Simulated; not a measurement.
**Response to strain in Cs2AgBiBr6**

Start from Cs2AgBiBr6 (space group Fm-3m, No. 225; a = 11.479 Å). Axes: x, y, z lie along the cube axes.

Strains are applied to the cell and any free atomic positions relax; under biaxial strain the out-of-plane vector relaxes too.

The values are results of an electronic-structure code, PBE, PAW, cutoff 420 eV, scalar-relativistic without spin-orbit coupling, not measurements.

Notes on the quantities. energy relative to the base: free energy F; in-plane stress: mean in-plane stress (compression positive).

| variant | band gap | volume per atom | energy relative to the base | in-plane stress |
|---|---|---|---|---|
| base | 1.33 eV | 37.81 Å³ | 0 meV/atom | – |
| biaxial strain −2.50 %, plane normal [111], relaxed out of plane | 1.27 eV | 36.96 Å³ | +4.3 meV/atom | +0.7 GPa |
| biaxial strain −1.88 %, plane normal [111], relaxed out of plane | … | 37.17 Å³ | +2.4 meV/atom | +0.5 GPa |
| biaxial strain −1.25 %, plane normal [111], relaxed out of plane | 1.30 eV | 37.39 Å³ | +1.0 meV/atom | … |
| biaxial strain −0.63 %, plane normal [111], relaxed out of plane | … | 37.59 Å³ | +0.3 meV/atom | +0.2 GPa |

Task: What belongs in the blanks?

Result: 
- biaxial strain −1.88 %, plane normal [111], relaxed out of plane, band gap: 1.28 eV
- biaxial strain −1.25 %, plane normal [111], relaxed out of plane, in-plane stress: +0.4 GPa
- biaxial strain −0.63 %, plane normal [111], relaxed out of plane, band gap: 1.31 eV

With Bi present, leaving out spin-orbit coupling can change the band edges. Whether these cells are dynamically stable was not tested.
